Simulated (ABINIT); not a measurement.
A self-consistent single point of zinc-blende CdSe with one atom displaced (R3m, 2 atoms in the cell) with ABINIT.

Method of the run: LDA (PW92), PAW (JTH v2.0 LDA PAW) (plane waves; ABINIT).

The change in words: lattice scaled by 0.98; ngkpt: 4 4 4 → 10 10 10. Reference geometry:
```
CELL_PARAMETERS angstrom
      0.00000     3.04013     3.04013
      3.04013     0.00000     3.04013
      3.04013     3.04013     0.00000
ATOMIC_POSITIONS crystal
  Cd 0.00475 0.00475 0.00475
  Se 0.25000 0.25000 0.25000
```

Reference input (self-consistent single point, DFT, LDA (PW92), plane waves, PAW (JTH v2.0 LDA PAW)): pseudos = [Cd.LDA_PW-JTH.xml, Se.LDA_PW-JTH.xml]; ecut = 40 Ry; pawecutdg = 80 Ry; pawxcdev = 0; ixc = 7; occopt = 3; tsmear = 0.00036749 Ha; ngkpt = 4 4 4; nshiftk = 1; shiftk = 0 0 0; potentials = JTH v2.0 LDA PAW; nband = 14. This run's input differs from it in these lines:

```diff
@@ -5,5 +5,5 @@
 rprim
-        -0.0000000000    3.0401250000    3.0401250000
-         3.0401250000   -0.0000000000    3.0401250000
-         3.0401250000    3.0401250000   -0.0000000000
+         0.0000000000    2.9793230000    2.9793230000
+         2.9793230000   -0.0000000000    2.9793230000
+         2.9793230000    2.9793230000   -0.0000000000
 natom 2
@@ -13,4 +13,4 @@
 xcart
-         0.0545545545    0.0545545545    0.0545545545
-         2.8725018173    2.8725018173    2.8725018173
+         0.0534634724    0.0534634724    0.0534634724
+         2.8150522534    2.8150522534    2.8150522534
 ecut 40 Ry
@@ -23,3 +23,3 @@
 kptopt 1
-ngkpt 4 4 4
+ngkpt 10 10 10
 nshiftk 1
```

Log, with long lists cut:

```
--- !BeginCycle
solver: {iscf: 17, nstep: 80, nline: 4, wfoptalg: 10, }
tolerances: {tolvrs: 1.00E-12, }
...

     iter   Etot(hartree)      deltaE(h)  residm     nres2
 ETOT  1  -57.329919604867    -5.733E+01 2.273E-01 3.744E+00
 ETOT  2  -57.393272719321    -6.335E-02 3.276E-02 5.493E-01
 ETOT  3  -57.392942670720     3.300E-04 9.268E-03 1.845E-01
 ETOT  4  -57.393171250181    -2.286E-04 1.023E-02 2.911E-02
 ETOT  5  -57.393258742613    -8.749E-05 3.865E-02 6.038E-04
   [... 20 lines left out ...]
 ETOT 26  -57.393284122240     5.613E-13 2.572E-04 2.319E-11
 ETOT 27  -57.393284122239     5.258E-13 1.438E-04 1.151E-10
 ETOT 28  -57.393284122240    -1.094E-12 6.958E-05 1.951E-12
 ETOT 29  -57.393284122240    -7.816E-14 7.123E-05 3.804E-13
 At SCF step   29       nres2   =  3.80E-13 < tolvrs=  1.00E-12 =>converged.

 Cartesian components of stress tensor (hartree/bohr^3)
  sigma(1 1)= -5.40632391E-05  sigma(3 2)= -2.49273063E-05
  sigma(2 2)= -5.40632391E-05  sigma(3 1)= -2.49273063E-05
  sigma(3 3)= -5.40632391E-05  sigma(2 1)= -2.49273063E-05

 ----iterations are completed or convergence reached----

 reduced coordinates (array xred) for    2 atoms
       0.004747999980      0.004747999980      0.004747999980
       0.249999998907      0.249999998907      0.249999998907
 cartesian forces (eV/Angstrom) at end:
    1     -0.18044887655637    -0.18044887655637    -0.18044887655637
    2      0.18044887655637     0.18044887655637     0.18044887655637
 frms,max,avg= 1.8044888E-01 1.8044888E-01  -4.191E-06 -4.191E-06 -4.191E-06 e/A
   [... lines left out ...]
 Fermi (or HOMO) energy (hartree) =   0.07584   Average Vxc (hartree)=  -0.34652
   [... lines left out ...]
'-kT*entropy'       : -2.01536695885755E-14
total_energy        : -5.73932845584160E+01
total_energy_eV     : -1.56175069710527E+03
...

-Cartesian components of stress tensor (GPa)         [Pressure=  1.5906E+00 GPa]
- sigma(1 1)= -1.59059514E+00  sigma(3 2)= -7.33386549E-01
- sigma(2 2)= -1.59059514E+00  sigma(3 1)= -7.33386549E-01
- sigma(3 3)= -1.59059514E+00  sigma(2 1)= -7.33386549E-01

 Calculation completed.
```

The run converged in 29 iterations. Against the reference run the free energy falls by 30.7 meV/atom, the pressure goes from -1.66 to 1.59 GPa, the largest force goes from 0.254 to 0.313 eV/Å and the gap on the mesh goes from 0.287 to 0.431 eV. The lattice and the k-mesh change together here. The pressures at the two ends are nearly equal and opposite, so compression alone would hardly change the energy: most of its fall comes from the 4 4 4 mesh being too coarse for total energies.

The starting cell has typed, rounded lattice constants, without a prior relaxation at this level. Its lattice was rescaled by up to half a per cent. One atom was moved a little off its site on purpose. For this run, on top of that: lattice scaled by 0.98. Both meshes contain Γ, where zinc-blende CdSe has its direct gap.

Cost on one core of a shared machine: roughly 4 min.
